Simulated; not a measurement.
## NaI under a change: 4 layers

Consider NaI in the rock salt structure (space group Fm-3m, No. 225; a = 6.5290 Å). Axes: x, y, z lie along the cube axes.

The change: a free-standing slab of 4 layers (8 atoms, 2 a layer) is cut normal to the z axis, with 15 Å of vacuum and the in-plane cell held at bulk.

Level of theory: PBE, PAW, 420 eV (spin-orbit coupling left out). Γ-centred 7×7×1 mesh, Fermi–Dirac width 0.05 eV, for the changed cell.

| quantity | base | changed | shift |
|---|---|---|---|
| layer's space group (with vacuum) | – | P4/nmm (No. 129) | – |
| shortest interatomic distance | 3.265 Å | 3.162 Å | -0.1024 Å |
| band gap | 3.58 eV | 3.70 eV | +0.12 eV |
| gap character | – | direct at Γ | – |
| valence-band top at Γ (three highest levels, from the VBM) | 0.00, 0.00, 0.00 eV | 0.00, 0.00, -0.13 eV | – |
| excess energy per area of both faces (slab less bulk energy over the cell's area: twice a surface energy) | – | 0.18 J/m² | – |
| thickness between the outermost nuclei | – | 9.95 Å | – |
| change of the spacing d12 from its bulk value of 3.265 Å | – | -1.6 % | – |
| change of the spacing d23 from its bulk value of 3.265 Å | – | +1.2 % | – |

Final structure:

```xyz
8
Lattice="4.6167 0.0000 0.0000 0.0000 4.6167 0.0000 0.0000 0.0000 24.7936" Properties=species:S:1:pos:R:3 pbc="T T T"
I      1.1542    -1.1542     7.4209
Na     3.4625     1.1542     7.6441
I      3.4625    -3.4625    10.8062
Na     5.7709    -1.1542    10.6846
I      5.7709    -5.7709    13.9874
Na     8.0793    -3.4625    14.1090
I      8.0793    -8.0793    17.3726
Na    10.3876    -5.7709    17.1495
```

Cost of the whole job for the changed cell (relaxation, final SCF and bands): roughly 110 core-seconds.

The excess energy carries the mismatch between the slab's and the bulk's meshes. With I present, leaving out spin-orbit coupling can change the band edges. Stability against distortions was not tested. Labels are those of the standard path for the cell's own space group.
